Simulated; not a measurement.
A run: TiO2 with a change (tensor shear ε_xz = +1.67 %); PBE (PAW, no SOC).

Input:

Input:
```yaml
crystal:
  lattice:
    - [-1.8184068412, 1.8994077197, 4.8186318952]
    - [1.9804085982, -1.8994077197, 4.882072113]
    - [1.8184068412, 1.8994077197, -4.8186318952]
  atoms:
    - { symbol: Ti, position: [0.75, 0.25, 0.5] }
    - { symbol: Ti, position: [0, 0, 0] }
    - { symbol: O, position: [0.5435452411, 0.0435452411, 0.5] }
    - { symbol: O, position: [0.7935452411, 0.7935452411, 0] }
    - { symbol: O, position: [0.2064547589, 0.2064547589, 0] }
    - { symbol: O, position: [0.9564547589, 0.4564547589, 0.5] }
basis: { ecutwfc: 420, ecutrho_ratio: 4, xc_grid: 2, fft_grid_basis: typed }
kpoints: { mp_grid: { grid: [12, 12, 12] } }
hamiltonian:
  xc: pbe
  dispersion: none
  pseudopotentials: { kind: paw }
scf: { occupations: { method: fermi_dirac, width: 0.05 }, convergence: { dr2_threshold: 0.0000000006 } }
relax: { f_tol: 0.005, max_steps: 50 }
output: { forces: true, stress: true }
checkpoint: { write: state.ck, write_every: 1000 }
```

Output (explanatory and most iteration lines left out):

```
Relaxation: its limit of steps is 50 (relax.max_steps)
Pseudopotential: Ti, paw, valence charge 12
Pseudopotential: O, paw, valence charge 6
Crystal: 6 atoms, lattice volume = 69.976 Å³
Basis set: ecut = 420 eV, 1357 PW (Γ), exchange–correlation on 80×80×80 points (8 copies of the dense FFT grid, shifted against one another)
Bands: 30, of which v1, the nominal top of the filled ones, is band 24 counted from 1 (23 counted from 0)
Symmetry: 4 space group operations
Space group: C2/m (ITA 12), of the structure as read, at distance tolerance 4.1e-5 Å
k-points: 476 of 1728
Functional: x = pbe(κ = 0.804, μ = 0.2195149727645171), c = pbe(β = 0.06672455060314922)
SCF iter   1: F=—  HF=-7277.474690 eV  |F-HF|=—  |Δ(HF+E_count)|=         —  Δρ=3.26e-3  dr2=2.19e-3  ethr=1.77e-3  ⟨swp⟩=4.5  Hψ=58203  notcnv=0
SCF iter   2: F=—  HF=-7277.476055 eV  |F-HF|=—  |Δ(HF+E_count)|=   1.37e-3  Δρ=1.74e-3  dr2=6.52e-4  ethr=4.57e-6  ⟨swp⟩=2.1  Hψ=23980  notcnv=0
SCF 1 converged in 9 iterations: F = -7277.476709 eV  dr2 = 1.17e-10
relax step   1: F+E_penalty+E_count = -7277.47670920 eV  Δ(F+E_penalty+E_count) = +0.000e0 eV  max|allowed force component| = 2.865e-1 eV/Å  Δτ_max = 0.0000 Å  (9 SCF iters, accepted)
Crystal: 6 atoms, lattice volume = 69.976 Å³
SCF iter   1: F=—  HF=-7277.484708 eV  |F-HF|=—  |Δ(HF+E_count)|=         —  Δρ=2.60e-3  dr2=1.39e-3  ethr=2.77e-6  ⟨swp⟩=2.0  Hψ=50686  notcnv=0  defer=753
SCF iter   2: F=—  HF=-7277.484785 eV  |F-HF|=—  |Δ(HF+E_count)|=   7.71e-5  Δρ=1.41e-3  dr2=4.38e-4  ethr=2.77e-6  ⟨swp⟩=1.0  Hψ=13527  notcnv=0  defer=753
SCF 2 converged in 9 iterations: F = -7277.484774 eV  dr2 = 1.41e-10
relax step   2: F+E_penalty+E_count = -7277.48477442 eV  Δ(F+E_penalty+E_count) = -8.065e-3 eV  max|allowed force component| = 9.352e-2 eV/Å  Δτ_max = 0.0208 Å  (9 SCF iters, accepted)
Crystal: 6 atoms, lattice volume = 69.976 Å³
SCF iter   1: F=—  HF=-7277.486275 eV  |F-HF|=—  |Δ(HF+E_count)|=         —  Δρ=5.38e-4  dr2=1.57e-4  ethr=3.21e-6  ⟨swp⟩=2.8  Hψ=34153  notcnv=0  defer=753
SCF iter   2: F=—  HF=-7277.486262 eV  |F-HF|=—  |Δ(HF+E_count)|=   1.33e-5  Δρ=3.28e-4  dr2=6.49e-5  ethr=3.28e-7  ⟨swp⟩=1.0  Hψ=18088  notcnv=0  defer=753
SCF 3 converged in 8 iterations: F = -7277.486160 eV  dr2 = 5.45e-10
relax step   3: F+E_penalty+E_count = -7277.48615996 eV  Δ(F+E_penalty+E_count) = -1.386e-3 eV  max|allowed force component| = 7.452e-2 eV/Å  Δτ_max = 0.0101 Å  (8 SCF iters, accepted)
Crystal: 6 atoms, lattice volume = 69.976 Å³
SCF iter   1: F=—  HF=-7277.488095 eV  |F-HF|=—  |Δ(HF+E_count)|=         —  Δρ=1.52e-3  dr2=1.24e-3  ethr=2.45e-5  ⟨swp⟩=2.7  Hψ=34008  notcnv=0  defer=754
SCF iter   2: F=—  HF=-7277.487979 eV  |F-HF|=—  |Δ(HF+E_count)|=   1.16e-4  Δρ=9.18e-4  dr2=5.07e-4  ethr=2.59e-6  ⟨swp⟩=1.0  Hψ=18088  notcnv=0  defer=754
SCF 4 converged in 9 iterations: F = -7277.487823 eV  dr2 = 2.92e-10
relax step   4: F+E_penalty+E_count = -7277.48782343 eV  Δ(F+E_penalty+E_count) = -1.663e-3 eV  max|allowed force component| = 3.032e-2 eV/Å  Δτ_max = 0.0276 Å  (9 SCF iters, accepted)
Crystal: 6 atoms, lattice volume = 69.976 Å³
SCF iter   1: F=—  HF=-7277.488095 eV  |F-HF|=—  |Δ(HF+E_count)|=         —  Δρ=3.70e-4  dr2=6.97e-5  ethr=2.32e-7  ⟨swp⟩=2.1  Hψ=32513  notcnv=0  defer=754
SCF iter   2: F=—  HF=-7277.487987 eV  |F-HF|=—  |Δ(HF+E_count)|=   1.07e-4  Δρ=1.95e-4  dr2=2.17e-5  ethr=1.45e-7  ⟨swp⟩=1.1  Hψ=18119  notcnv=0  defer=754
SCF 5 converged in 7 iterations: F = -7277.487980 eV  dr2 = 3.68e-10
relax step   5: F+E_penalty+E_count = -7277.48797996 eV  Δ(F+E_penalty+E_count) = -1.565e-4 eV  max|allowed force component| = 2.447e-2 eV/Å  Δτ_max = 0.0025 Å  (7 SCF iters, accepted)
Crystal: 6 atoms, lattice volume = 69.976 Å³
SCF iter   1: F=—  HF=-7277.488760 eV  |F-HF|=—  |Δ(HF+E_count)|=         —  Δρ=1.50e-3  dr2=1.12e-3  ethr=2.40e-5  ⟨swp⟩=2.1  Hψ=32196  notcnv=0  defer=754
SCF iter   2: F=—  HF=-7277.488487 eV  |F-HF|=—  |Δ(HF+E_count)|=   2.73e-4  Δρ=7.90e-4  dr2=3.48e-4  ethr=2.34e-6  ⟨swp⟩=1.1  Hψ=18131  notcnv=0  defer=754
SCF 6 converged in 8 iterations: F = -7277.488281 eV  dr2 = 5.61e-10
relax step   6: F+E_penalty+E_count = -7277.48828073 eV  Δ(F+E_penalty+E_count) = -3.008e-4 eV  max|allowed force component| = 4.099e-3 eV/Å  Δτ_max = 0.0104 Å  (8 SCF iters, accepted)
SCF converged after 8 iterations
Free energy (F): -7277.488281 eV
Internal energy: -7277.488281 eV  (E = F + TS)
E sigma→0 (E₀):  -7277.488281 eV
Fermi energy:    8.104789 eV
--- Forces (eV/Å), atoms counted from 1 ---
  atom   1  Ti     0.00125884     0.00000000    -0.00255126
  atom   2  Ti    -0.00125884    -0.00000000     0.00255126
  atom   3  O      0.00004444    -0.00000000    -0.00053349
  atom   4  O     -0.00002460     0.00000000    -0.00409936
  atom   5  O     -0.00004444     0.00000000     0.00053349
  atom   6  O      0.00002460    -0.00000000     0.00409936
--- Stress (GPa, compression-positive) ---
        0.062887      -0.000000      -1.610518
       -0.000000      -0.288687      -0.000000
       -1.610519      -0.000000       0.024368
  P = ⅓ Tr σ = -0.0671 GPa (-0.671 kbar)
--- Relaxed structure (6 steps of the walk, 6 accepted, 0 SCFs on fresh bases) ---
  atoms:
    - { symbol: Ti, position: [0.7499518695429754, 0.2597883893371665, 0.5098365197941911] }
    - { symbol: Ti, position: [4.81304570244975e-5, -0.009788389337166558, -0.009836519794191055] }
    - { symbol: O, position: [0.5437538555056831, 0.031151112758968924, 0.48739725725328586] }
    - { symbol: O, position: [0.7937845831940562, 0.7994061272366925, 0.005621544042636303] }
    - { symbol: O, position: [0.2062461444943169, 0.21884888724103102, 0.012602742746714113] }
    - { symbol: O, position: [0.9562154168059439, 0.4505938727633076, 0.4943784559573636] }
```

The cells carry an imposed strain or load. Stability against distortions was not tested. The final runs are not spin-polarised. The cell was made from TiO2 in the anatase structure (space group I4_1/amd, No. 141) by this change: tensor shear ε_xz = +1.67 %.
